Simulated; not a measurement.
Base system: K$_{3}$Sb (space group P6_3/mmc, No. 194; a = 6.015 Å, c = 10.677 Å). Axes: x lies along a and z along c of the hexagonal cell.

The values are results of PBEsol, PAW, 420 eV (no spin-orbit coupling), not measurements.

Perturbation: every lattice vector is stretched by 1.50 %, atoms relaxed at fixed cell.

**Question.** Predict the stress tensor and what it implies for the stiffness.

**Answer.** Stress of the strained cell less that of the base (GPa, compression positive):
```
  -0.54    0.00    0.00
   0.00   -0.54    0.00
   0.00    0.00   -0.50
```

Then B = −ΔP/(ΔV/V₀) with ΔV/V₀ = 0.0457 gives secant stiffness values (nonlinear terms included at this strain): B (at held cell shape, above the free-shape value) ≈ 11 GPa.

Whether these cells are dynamically stable was not tested.
